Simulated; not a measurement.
Input:

End structure of F on the unreconstructed (110) surface of CoAl (top plane Al + Co), one in a 1x1 cell, started at the site 'hollow Al-Co-Co':

```xyz
9
Lattice="2.8520 0.0000 0.0000 0.0000 4.0333 0.0000 0.0000 0.0000 25.5000" Properties=species:S:1:pos:R:3 pbc="T T T"
Al     0.0000     2.0166     9.6283
Co     1.4260     0.0000     9.8004
Al     0.0000     0.0000    11.7416
Co     1.4260     2.0166    11.7526
Al     0.0000     2.0247    13.7273
Co     1.4260     0.0116    13.7908
Al     0.0000    -0.0064    15.8787
Co     1.4260     2.1346    15.6245
F      0.0000     1.0366    17.2759
```

Model: 9-atom slab, 6.2 Å thick at the start under the adsorbate (thin: gaps and levels are the slab's own), 10x8x1 mesh, Fermi-Dirac 0.1 eV, dipole correction, 4 atoms held, the rest relaxed; symmetry of the start imposed; no spin, no spin-orbit, no U, no dispersion correction.

Negative values mean binding.

**Question.** Estimate the change of the work function that PBE returns for this input.

**Answer.** 1.52 eV

**Question.** Estimate the work function of the top face that PBE returns for this input.

**Answer.** 6.36 eV

**Question.** Estimate the adsorption energy against ½ F2(g) that PBE returns for this input.

**Answer.** -77.3 kcal/mol
